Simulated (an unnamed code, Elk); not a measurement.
An Elk input for a self-consistent single point of LaAl3Cu (I4mm, 5 atoms in the cell) (DFT, LDA (PW92), all-electron FP-LAPW, Elk's shipped species files, LAPW+lo basis):

```
tasks
  0

xctype
  3

rgkmax
  7.5

gmaxvr
  16.0

nxoapwlo
  1

rmtscf
  0.91

stype
  3

swidth
  0.00367493

scale
  1.889726125

avec
   -2.0892090000    2.0892090000    5.2077700000
    2.0892090000   -2.0892090000    5.2077700000
    2.0892090000    2.0892090000   -5.2077700000

sppath
  './'

atoms
  3   : nspecies
  'La.in'   : spfname
  1   : natoms; atposl, bfcmt below
  0.9971900000  0.9971900000  0.0000000000    0.0 0.0 0.0
  'Al.in'   : spfname
  3   : natoms; atposl, bfcmt below
  0.4028900000  0.4028900000  0.0000000000    0.0 0.0 0.0
  0.2465500000  0.7465500000  0.5000000000    0.0 0.0 0.0
  0.7465500000  0.2465500000  0.5000000000    0.0 0.0 0.0
  'Cu.in'   : spfname
  1   : natoms; atposl, bfcmt below
  0.6308200000  0.6308200000  0.0000000000    0.0 0.0 0.0

ngridk
  8 8 8
```

### Question
Write the same calculation as an input for the unnamed code.

### Answer
This is the input that was run; spellings and numerical settings could be chosen otherwise.

Unnamed-code input:
```yaml
# LaAl3Cu
crystal:
  lattice:
    - [-2.089209, 2.089209, 5.207770]
    - [2.089209, -2.089209, 5.207770]
    - [2.089209, 2.089209, -5.207770]
  atoms:
    - { symbol: La, position: [0.997190, 0.997190, 0.000000] }
    - { symbol: Al, position: [0.402890, 0.402890, 0.000000] }
    - { symbol: Al, position: [0.246550, 0.746550, 0.500000] }
    - { symbol: Al, position: [0.746550, 0.246550, 0.500000] }
    - { symbol: Cu, position: [0.630820, 0.630820, 0.000000] }
kpoints:
  mp_grid: { grid: [8, 8, 8] }
hamiltonian:
  xc: lda
  pseudopotentials: { paw: { folder: ./paw }, kind: paw }
scf:
  occupations: { method: fermi_dirac, width: 0.0073 Ry }
output:
  forces: true
  eigenvalues: true
  stress: true
```

Basis, cutoffs, solver keys and any potentials are the target program's own. This input uses DFT, LDA (PW92), plane waves, PAW files made with PBE. LDA parametrisations can differ slightly between programs. The width in Ry is rounded to four decimals.

The starting cell comes from a database of computed structures (which also holds hypothetical and non-ambient phases and stackings), without a prior relaxation at this level. Its lattice was rescaled by a random factor within 2.5 % of one.
